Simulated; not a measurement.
A thermal frame of MoSi2 (C11b type), cell Si36Mo18, started from the crystal, held near 2 GPa [in the run: it stayed crystalline; mean temperature 303 K (target 300 K); density 6.21 g/cm³], from MD with PBE at 300 K. All values below come from PBE (plane waves, PAW).

| Property | Value |
|---|---|
| plane-wave cutoff | 420 eV |
| k-points | 2x2x2 mesh shifted by half a step |
| Fermi-Dirac width | 0.086 eV |
| spin | not polarised; no spin-orbit coupling |

A check of the k-sampling: on the last frame of the same run a denser mesh moved the PBE forces by 0.048 eV/Å rms, the static pressure by 0.12 GPa and the free energy by 3 meV/atom.

```yaml
crystal:
  lattice:
    - [9.65993, 0.00000, 0.00000]
    - [0.00000, 9.64512, 0.00000]
    - [0.00000, 0.00000, 7.85710]
  atoms:
    - { symbol: Si, position: [0.17310, 0.16352, 0.17151] }
    - { symbol: Si, position: [0.99078, 0.99326, 0.35873] }
    - { symbol: Si, position: [0.00572, 0.99653, 0.67354] }
    - { symbol: Si, position: [0.17431, 0.16500, 0.84305] }
    - { symbol: Mo, position: [0.00718, 0.00136, 0.02168] }
    - { symbol: Mo, position: [0.16888, 0.16293, 0.50678] }
    - { symbol: Si, position: [0.16021, 0.50441, 0.16895] }
    - { symbol: Si, position: [0.01442, 0.33417, 0.35162] }
    - { symbol: Si, position: [0.00257, 0.33516, 0.66986] }
    - { symbol: Si, position: [0.17444, 0.49490, 0.84382] }
    - { symbol: Mo, position: [0.00579, 0.32403, 0.00902] }
    - { symbol: Mo, position: [0.16853, 0.49531, 0.51565] }
    - { symbol: Si, position: [0.16522, 0.83726, 0.17355] }
    - { symbol: Si, position: [0.99568, 0.66039, 0.34071] }
    - { symbol: Si, position: [0.98882, 0.66258, 0.67252] }
    - { symbol: Si, position: [0.17757, 0.83681, 0.84901] }
    - { symbol: Mo, position: [0.99677, 0.66219, 0.01063] }
    - { symbol: Mo, position: [0.17052, 0.83395, 0.51646] }
    - { symbol: Si, position: [0.50326, 0.16329, 0.18231] }
    - { symbol: Si, position: [0.33290, 0.00031, 0.34685] }
    - { symbol: Si, position: [0.34251, 0.00045, 0.67100] }
    - { symbol: Si, position: [0.50261, 0.17327, 0.84553] }
    - { symbol: Mo, position: [0.33568, 0.99957, 0.01269] }
    - { symbol: Mo, position: [0.51117, 0.17353, 0.51206] }
    - { symbol: Si, position: [0.49537, 0.49219, 0.17779] }
    - { symbol: Si, position: [0.33774, 0.33192, 0.34419] }
    - { symbol: Si, position: [0.33145, 0.32400, 0.68360] }
    - { symbol: Si, position: [0.49991, 0.49774, 0.84327] }
    - { symbol: Mo, position: [0.33772, 0.32826, 0.00922] }
    - { symbol: Mo, position: [0.50058, 0.50004, 0.51358] }
    - { symbol: Si, position: [0.51882, 0.83478, 0.18739] }
    - { symbol: Si, position: [0.33128, 0.65173, 0.34387] }
    - { symbol: Si, position: [0.33307, 0.66880, 0.67344] }
    - { symbol: Si, position: [0.49483, 0.83465, 0.85674] }
    - { symbol: Mo, position: [0.33841, 0.66599, 0.00743] }
    - { symbol: Mo, position: [0.50950, 0.82566, 0.52326] }
    - { symbol: Si, position: [0.83222, 0.17410, 0.17299] }
    - { symbol: Si, position: [0.67608, 0.99869, 0.34850] }
    - { symbol: Si, position: [0.66224, 0.99970, 0.68189] }
    - { symbol: Si, position: [0.84207, 0.16851, 0.84784] }
    - { symbol: Mo, position: [0.66493, 0.00356, 0.01613] }
    - { symbol: Mo, position: [0.83888, 0.15747, 0.51247] }
    - { symbol: Si, position: [0.83827, 0.49192, 0.16972] }
    - { symbol: Si, position: [0.67101, 0.33521, 0.35030] }
    - { symbol: Si, position: [0.66757, 0.31967, 0.67134] }
    - { symbol: Si, position: [0.83275, 0.49893, 0.84947] }
    - { symbol: Mo, position: [0.67651, 0.33006, 0.01299] }
    - { symbol: Mo, position: [0.84108, 0.49308, 0.51667] }
    - { symbol: Si, position: [0.84865, 0.82335, 0.17967] }
    - { symbol: Si, position: [0.66820, 0.66443, 0.36034] }
    - { symbol: Si, position: [0.67204, 0.64910, 0.68726] }
    - { symbol: Si, position: [0.83274, 0.84380, 0.84900] }
    - { symbol: Mo, position: [0.66777, 0.66354, 0.01680] }
    - { symbol: Mo, position: [0.83081, 0.82474, 0.52063] }
```

Question: Give the forces on atoms 11, 14, 25, 31, 41, 49 (eV/Å), the static pressure (no kinetic part).

Answer: 
| atom | Fx Fy Fz |
|---|---|
| Mo11 | 0.198 1.425 0.169 |
| Si14 | 0.576 0.067 0.934 |
| Si25 | 0.948 0.649 -0.343 |
| Si31 | -1.120 -0.389 -0.266 |
| Mo41 | 0.784 -0.493 -0.211 |
| Si49 | -1.264 0.704 -0.281 |
* **static pressure (no kinetic part)**: 1.86 GPa
